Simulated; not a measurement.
Subject: the energy of the reaction as written. Reaction: 53/54 cell B → cell A. The sign is products less reactants.

Cell A: a cell of composition In53, 6.90 g/cm³, with one vacancy and with a, b and their angle held at those of PBE-relaxed In (I4/mmm); spin state with PBE: run without spin, k-point mesh 4×4×3.
```
CELL_PARAMETERS angstrom
     10.30576     0.00000     0.00000
      0.00000    10.30576     0.00000
      0.00000     0.00000    13.77911
ATOMIC_POSITIONS crystal
  In 0.00000 0.00000 0.00000
  In 0.16795 0.16795 0.16996
  In 0.00000 0.00000 0.33246
  In 0.16610 0.16610 0.50000
  In 0.00000 0.00000 0.66754
  In 0.16795 0.16795 0.83004
  In 0.00000 0.33108 0.00000
  In 0.16492 0.50000 0.16776
  In 0.00000 0.33481 0.33625
  In 0.17435 0.50000 0.50000
  In 0.00000 0.33481 0.66375
  In 0.16492 0.50000 0.83224
  In 0.00000 0.66892 0.00000
  In 0.16795 0.83205 0.16996
  In 0.00000 0.66519 0.33625
  In 0.16610 0.83390 0.50000
  In 0.00000 0.66519 0.66375
  In 0.16795 0.83205 0.83004
  In 0.33108 0.00000 0.00000
  In 0.50000 0.16492 0.16776
  In 0.33481 0.00000 0.33625
  In 0.50000 0.17435 0.50000
  In 0.33481 0.00000 0.66375
  In 0.50000 0.16492 0.83224
  In 0.33161 0.33161 0.00000
  In 0.50000 0.50000 0.16504
  In 0.33832 0.33832 0.33737
  In 0.33832 0.33832 0.66263
  In 0.50000 0.50000 0.83496
  In 0.33161 0.66839 0.00000
  In 0.50000 0.83508 0.16776
  In 0.33832 0.66168 0.33737
  In 0.50000 0.82565 0.50000
  In 0.33832 0.66168 0.66263
  In 0.50000 0.83508 0.83224
  In 0.66892 0.00000 0.00000
  In 0.83205 0.16795 0.16996
  In 0.66519 0.00000 0.33625
  In 0.83390 0.16610 0.50000
  In 0.66519 0.00000 0.66375
  In 0.83205 0.16795 0.83004
  In 0.66839 0.33161 0.00000
  In 0.83508 0.50000 0.16776
  In 0.66168 0.33832 0.33737
  In 0.82565 0.50000 0.50000
  In 0.66168 0.33832 0.66263
  In 0.83508 0.50000 0.83224
  In 0.66839 0.66839 0.00000
  In 0.83205 0.83205 0.16996
  In 0.66168 0.66168 0.33737
  In 0.83390 0.83390 0.50000
  In 0.66168 0.66168 0.66263
  In 0.83205 0.83205 0.83004
```

Cell B: a cell of composition In54, 7.02 g/cm³, with a, b and their angle held at those of PBE-relaxed In (I4/mmm); spin state with PBE: run without spin, k-point mesh 4×4×3.
```
In
1.0
   10.30576     0.00000     0.00000
    0.00000    10.30576     0.00000
    0.00000     0.00000    13.80329
In
54
Cartesian
  0.00000   0.00000   0.00000
  1.71763   1.71763   2.30055
  0.00000   0.00000   4.60110
  1.71763   1.71763   6.90164
  0.00000   0.00000   9.20219
  1.71763   1.71763  11.50274
  0.00000   3.43525   0.00000
  1.71763   5.15288   2.30055
  0.00000   3.43525   4.60110
  1.71763   5.15288   6.90164
  0.00000   3.43525   9.20219
  1.71763   5.15288  11.50274
  0.00000   6.87051   0.00000
  1.71763   8.58813   2.30055
  0.00000   6.87051   4.60110
  1.71763   8.58813   6.90164
  0.00000   6.87051   9.20219
  1.71763   8.58813  11.50274
  3.43525   0.00000   0.00000
  5.15288   1.71763   2.30055
  3.43525   0.00000   4.60110
  5.15288   1.71763   6.90164
  3.43525   0.00000   9.20219
  5.15288   1.71763  11.50274
  3.43525   3.43525   0.00000
  5.15288   5.15288   2.30055
  3.43525   3.43525   4.60110
  5.15288   5.15288   6.90164
  3.43525   3.43525   9.20219
  5.15288   5.15288  11.50274
  3.43525   6.87051   0.00000
  5.15288   8.58813   2.30055
  3.43525   6.87051   4.60110
  5.15288   8.58813   6.90164
  3.43525   6.87051   9.20219
  5.15288   8.58813  11.50274
  6.87051   0.00000   0.00000
  8.58813   1.71763   2.30055
  6.87051   0.00000   4.60110
  8.58813   1.71763   6.90164
  6.87051   0.00000   9.20219
  8.58813   1.71763  11.50274
  6.87051   3.43525   0.00000
  8.58813   5.15288   2.30055
  6.87051   3.43525   4.60110
  8.58813   5.15288   6.90164
  6.87051   3.43525   9.20219
  8.58813   5.15288  11.50274
  6.87051   6.87051   0.00000
  8.58813   8.58813   2.30055
  6.87051   6.87051   4.60110
  8.58813   8.58813   6.90164
  6.87051   6.87051   9.20219
  8.58813   8.58813  11.50274
```

Computed with an electronic-structure code (plane waves, PAW), the program's default PAW set, cutoff 420 eV, 500 eV for r2SCAN. The structures are at rest with PBE, within the held lattices; other levels are single points on them. Neutral cells; Fermi-Dirac smearing of at most 0.10 eV in the solids, energies taken to zero width. The lattices are those relaxed with PBE or held as stated, so at other levels the solids can be strained, which adds to the spread. Larger cells are relaxed from a start prepared with the learned potential CHGNet, on a coarser mesh till forces fall under 0.03 eV/Å, which some starts already meet. A dispersion term (D3(BJ), or D4 for r2SCAN) was computed beside these levels and is taken off wherever the name lacks it. The PAW files were made for PBE and serve at the other functionals too. Space groups of crystals are read within 0.01 Å. Static lattices, no vibrational contributions. No structure search was made; lower ones may exist. The runs are scalar-relativistic, without spin-orbit coupling. No correction for cell size. Cell A has symmetry P4/mmm within 0.02 Å and got no random move, so less symmetric positions, which may lie lower, weren't tried. Cell B has symmetry I4/mmm within 0.02 Å and got no random move, so less symmetric positions, which may lie lower, weren't tried.

Question: Give the value at the level PBE.

Answer: 0.29 eV, for 53/54 cell B → cell A.

Question: How does the value move with the functional?

Answer: 
```tsv
Functional	value (eV)	less PBE
r2SCAN	0.30	0.01
```

The levels shown span only 0.01 eV, too little to tell them apart.

The program is a quantum-chemistry and plane-wave code.
